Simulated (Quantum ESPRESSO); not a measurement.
# A short convergence ladder for ScPt₃ (Pm-3m, 4 atoms in the cell)

```
ScPt3
1.0
    3.96432     0.00000     0.00000
    0.00000     3.96432     0.00000
    0.00000     0.00000     3.96432
Sc Pt
1 3
Direct
  0.00000   0.00000   0.00000
  0.50000   0.50000   0.00000
  0.00000   0.50000   0.50000
  0.50000   0.00000   0.50000
```

Base method: LDA (PZ), PSlibrary ultrasoft (LDA) pseudopotentials (plane waves; Quantum ESPRESSO 7.5).

Base settings: ecutwfc = 55 Ry; ecutrho = 550 Ry; occupations = smearing; smearing = fd; degauss = 0.0073499 Ry; potentials = {Sc: Sc.pz-spn-rrkjus_psl.1.0.0.UPF, Pt: Pt.pz-n-rrkjus_psl.1.0.0.UPF}; K_POINTS = automatic 4 4 4 0 0 0; conv_thr = 1e-11 Ry.

**Zone-centre phonons against the cutoff**

In this ladder: ph.x.tr2_ph = 1e-14; ph.x.fildyn = dyn.G; dynmat.x.fildyn = dyn.G; dynmat.x.asr = crystal. Moved along: ecutrho.

The mesh stays at the base's, so the ladder's end is converged at best in this setting alone.

Frequencies are those of the unrelaxed cell, without the LO-TO term of polar crystals.

Only quantities that move along the ladder and can be compared are tabulated.

```tsv
ecutwfc	highest zone-centre frequency (cm⁻¹)
28 Ry	217.2
38 Ry	222.2
47 Ry	221.4
55 Ry	220.2
```

Coarsest ecutwfc that holds the highest zone-centre frequency within 1 cm⁻¹: not settled: the last two steps still differ by more than the tolerance, so the ladder does not show it.

On the base run: the starting cell comes from a database of computed structures (which also holds hypothetical and non-ambient phases and stackings), without a prior relaxation at this level. Its lattice was rescaled by up to half a per cent. Spin polarisation is off. In the base run, with a pressure of about -6 GPa the cell is away from its equilibrium volume at this level. Without a gap this mesh is coarse (it stands for a supercell whose shortest vector is 16 Å).
